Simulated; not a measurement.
A structure of (SrTiO3)3/(KTaO3)1 cubic perovskite (001) superlattice on KTaO3 (untilted, as the cell's symmetry holds it, where a distortion can lie lower) off equilibrium:

```
CELL_PARAMETERS angstrom
      4.02460     0.00000     0.00000
      0.00000     4.02460     0.00000
      0.00000     0.00000    15.64000
ATOMIC_POSITIONS crystal
  Sr 0.00000 0.00000 0.00000
  O  0.50000 0.50000 0.00000
  Ti 0.50000 0.50000 0.12378
  O  0.50000 0.00000 0.12378
  O  0.00000 0.50000 0.12378
  Sr 0.00000 0.00000 0.24756
  O  0.50000 0.50000 0.24756
  Ti 0.50000 0.50000 0.37134
  O  0.50000 0.00000 0.37134
  O  0.00000 0.50000 0.37134
  Sr 0.00000 0.00000 0.49512
  O  0.50000 0.50000 0.49512
  Ti 0.50000 0.50000 0.61889
  O  0.50000 0.00000 0.61889
  O  0.00000 0.50000 0.61889
  K  0.00000 0.00000 0.74512
  O  0.50000 0.50000 0.74512
  Ta 0.50000 0.50000 0.87378
  O  0.50000 0.00000 0.87378
  O  0.00000 0.50000 0.87378
```

Computed with PBE (plane waves to 420 eV, PAW). Spin–orbit coupling is left out; the runs are not spin-polarised. Its k-point mesh 9×9×3, Fermi–Dirac width 0.05 eV.

**Question.** What forces act on the atoms (eV/Å, in the order given), and what is the pressure?

**Answer.** 
| atom | Fx | Fy | Fz |
|---|---|---|---|
| Sr1 | 0.000 | 0.000 | 0.578 |
| O2 | 0.000 | 0.000 | -0.281 |
| Ti3 | 0.000 | 0.000 | 1.866 |
| O4 | 0.000 | 0.000 | -0.479 |
| O5 | 0.000 | 0.000 | -0.479 |
| Sr6 | 0.000 | 0.000 | 0.550 |
| O7 | 0.000 | 0.000 | -1.302 |
| Ti8 | 0.000 | 0.000 | 1.594 |
| O9 | 0.000 | 0.000 | -0.437 |
| O10 | 0.000 | 0.000 | -0.437 |
| Sr11 | 0.000 | 0.000 | 0.796 |
| O12 | 0.000 | 0.000 | -1.044 |
| Ti13 | 0.000 | 0.000 | 0.391 |
| O14 | 0.000 | 0.000 | -0.545 |
| O15 | 0.000 | 0.000 | -0.545 |
| K16 | 0.000 | 0.000 | -0.833 |
| O17 | 0.000 | 0.000 | 2.991 |
| Ta18 | 0.000 | 0.000 | -4.767 |
| O19 | 0.000 | 0.000 | 1.191 |
| O20 | 0.000 | 0.000 | 1.191 |

Pressure: -2.51 GPa.
